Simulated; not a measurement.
Symmetric slabs, relaxed from ideal cuts in 1x1 cells, of III-V compounds: surface energy (J/m²) by functional, in the program (plane waves, PAW). All structures are PBE's; the other columns are single points with references at the same level. No spin-orbit coupling, Hubbard U or dispersion. HSE06 ran on coarser k-meshes, so part of its shift is the mesh's. A star marks a polymorph or high-symmetry phase that is not the 0 K ground state.

| system | PBE | LDA | PBEsol | RPBE | r2SCAN | HSE06 |
|---|---|---|---|---|---|---|
| wurtzite GaN (11-20) (cut with 2 Ga + 2 N on top), ideal cut with outer spacing 1.61 Å | 1.63 | 1.96 | 1.81 | 1.46 | 1.89 | 1.81 |
| zinc-blende AlN* (110) (cut with Al + N on top), ideal cut with outer spacing 1.56 Å | 2.22 | 2.51 | 2.39 | 2.07 | 2.47 | 2.40 |
| zinc-blende GaSb (110) (cut with Ga + Sb on top), ideal cut with outer spacing 2.20 Å | 0.45 | 0.63 | 0.55 | ___ | 0.55 | 0.50 |
| zinc-blende GaN* (110) (cut with Ga + N on top), ideal cut with outer spacing 1.61 Å | 1.70 | 2.05 | ___ | 1.52 | 1.97 | 1.88 |
| zinc-blende BN (110) (cut with B + N on top), ideal cut with outer spacing 1.28 Å | 2.77 | 3.39 | 3.12 | 2.48 | 2.96 | 2.99 |
| zinc-blende AlP (110) (cut with Al + P on top), ideal cut with outer spacing 1.95 Å | 0.90 | ___ | 0.99 | 0.79 | ___ | 0.99 |
| wurtzite AlN (10-10) (cut with Al + N on top), ideal cut with outer spacing 0.90 Å | 2.13 | 2.36 | 2.27 | 2.00 | 2.35 | 2.28 |
| wurtzite GaN (10-10) (cut with Ga + N on top), ideal cut with outer spacing 0.93 Å | 1.56 | 1.83 | 1.71 | 1.41 | 1.79 | 1.72 |
| zinc-blende InAs (110) (cut with As + In on top), ideal cut with outer spacing 2.19 Å | 0.45 | 0.62 | 0.54 | 0.35 | 0.56 | 0.50 |
| zinc-blende BAs (110) (cut with As + B on top), ideal cut with outer spacing 1.70 Å | 1.46 | 1.80 | 1.67 | 1.29 | 1.58 | 1.62 |
| zinc-blende GaP (110) (cut with Ga + P on top), ideal cut with outer spacing 1.95 Å | 0.75 | 0.98 | 0.88 | 0.63 | 0.91 | 0.85 |
| wurtzite AlN (11-20) (cut with 2 Al + 2 N on top), ideal cut with outer spacing 1.57 Å | 2.21 | 2.50 | 2.37 | 2.06 | ___ | 2.39 |

Q: What belongs in the gaps?

A: 
- zinc-blende GaSb (110) (cut with Ga + Sb on top), ideal cut with outer spacing 2.20 Å, RPBE: 0.34
- zinc-blende GaN* (110) (cut with Ga + N on top), ideal cut with outer spacing 1.61 Å, PBEsol: 1.88
- zinc-blende AlP (110) (cut with Al + P on top), ideal cut with outer spacing 1.95 Å, LDA: 1.07
- zinc-blende AlP (110) (cut with Al + P on top), ideal cut with outer spacing 1.95 Å, r2SCAN: 1.04
- wurtzite AlN (11-20) (cut with 2 Al + 2 N on top), ideal cut with outer spacing 1.57 Å, r2SCAN: 2.46

The rows are a random draw from the class, without slabs that broke up, higher cuts of a face and adsorbates that left their site. Mean shift from PBE over these rows: LDA 0.29 J/m² (from 0.18 to 0.62, 12 rows); PBEsol 0.16 J/m² (from 0.09 to 0.35, 12 rows); RPBE -0.15 J/m² (from -0.29 to -0.10, 12 rows); r2SCAN 0.19 J/m² (from 0.11 to 0.27, 12 rows); HSE06 0.14 J/m² (from 0.06 to 0.22, 12 rows).

The program is a code for electronic structure.
